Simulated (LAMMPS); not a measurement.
System: HgS (zinc blende), a cell 112 Å long along the (111) normal (3168 atoms) with 65 % of it melted and the whole then held at 990 K and zero normal pressure.

Model: classical MD, pair style sw, file CdTeZnSeHgS0.sw, run in LAMMPS.

Task: Give the direction, the interface speed (growth positive) as this potential yields it.

Result: direction: the crystal grows; interface speed (growth positive): 3.0 ± 0.1 m/s.

Caution: at ambient pressure real HgS sublimes or decomposes before or as it melts, so this liquid is the model's. Caution: in nature this polymorph isn't the stable one over the whole range of temperature at this pressure, and short runs keep a crystal in its starting form.
